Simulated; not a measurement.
**HgTe: tensor shear ε_xy = +0.29 %**

Start from HgTe in the zinc blende structure (space group F-43m, No. 216; a = 6.435 Å). Axes: x, y, z lie along the cube axes.

Perturbation: a pure shear with ε_xy = ε_yx = 0.0029; the atoms relax in the strained cell.

Computed with LDA/PAW, spin-orbit coupling left out. Γ-centred 9×9×9 mesh, Fermi–Dirac width 0.05 eV.

```tsv
quantity	base	changed	shift
volume per atom	33.31 Å³	33.31 Å³	0.00 Å³
shortest interatomic distance	5.266 bohr	5.265 bohr	-0.001 bohr
energy relative to the base (free energy F)	0 meV/atom	+0.1 meV/atom	+0.1 meV/atom
pressure (mean of the normal stresses, compression positive)	0.0 GPa	0.0 GPa	0.0 GPa
band gap	zero	zero	–
valley order (the lowest conduction-band minima on the path, energy above the VBM, named in the base's zone)	–	Γ 0.01 eV; L along [1-11] 0.55 eV; L along [11-1] 0.60 eV	–
stress (xx, yy, zz, yz, xz, xy; compression positive) (rough)	–	(0.0, 0.0, 0.0, 0.0, 0.0, -0.1) GPa	–
```

Final structure:

```yaml
crystal:
  lattice:
    - [0.00933, 3.21750, 3.21750]
    - [3.21750, 0.00933, 3.21750]
    - [3.22683, 3.22683, 0.00000]
  atoms:
    - { symbol: Hg, position: [0.00065, 0.00065, 0.99935] }
    - { symbol: Te, position: [0.24935, 0.24935, 0.25065] }
```

Without a gap, meshes like the base's 9×9×9 leave anisotropic stresses uncertain by several tenths of a GPa, and small strain energies with them. Spin-orbit coupling, missing from the scalar runs, can matter with Hg and Te. Stability against distortions was not tested. The final runs are not spin-polarised. Gaps under 0.05 eV, about the width of the smearing, are given as zero. Unstrained zinc blende HgTe is a zero-gap semimetal in experiment too.
